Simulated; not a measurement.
Defect migration in RbBr (Fm-3m): interstitial Li, charge state +1. Level of theory: PBE, PAW (plane waves to 420 eV).

Settings: 64 host sites, the relaxed PBE lattice, the Γ point alone, smearing 0.01 eV, spin-restricted, no image-charge correction. No zero-point or tunnelling terms. The charge state is imposed; whether it is stable for some Fermi level was not computed. Sites that were not tried may lie lower.

Barriers: single points on a 2×2×2 k-point mesh shifted by half a step at the bands' geometries.

The step: a concerted move, in which Li travels most. Atoms about the jump, Cartesian Å from the middle of the jump, before and after:

```json
[
 {"atom": "Li1", "x0": "0.00", "y0": "0.00", "z0": "1.75", "x1": "0.00", "y1": "0.00", "z1": "-1.75"},
 {"atom": "Br2", "x0": "-1.49", "y0": "1.49", "z0": "0.26", "x1": "-1.49", "y1": "1.49", "z1": "-0.26"},
 {"atom": "Br3", "x0": "1.49", "y0": "-1.49", "z0": "0.26", "x1": "1.49", "y1": "-1.49", "z1": "-0.26"},
 {"atom": "Rb4", "x0": "-1.99", "y0": "-1.99", "z0": "-0.24", "x1": "-1.99", "y1": "-1.99", "z1": "0.24"},
 {"atom": "Rb5", "x0": "1.99", "y0": "1.99", "z0": "-0.24", "x1": "1.99", "y1": "1.99", "z1": "0.24"}
]
```

Question: Where do these atoms stand at the saddle point, and how high is it?

Answer: 
```
atom      x      y      z
----  -----  -----  -----
Li1    0.00   0.01   0.00
Br2   -1.63   1.64   0.00
Br3    1.63  -1.63   0.00
Rb4   -2.23  -2.23   0.00
Rb5    2.23   2.24  -0.01
```
It lies 0.74 eV above the start and 0.74 eV above the end. The saddle point's order was not checked, and it lies on a symmetry element of the cell, where a band can be held.
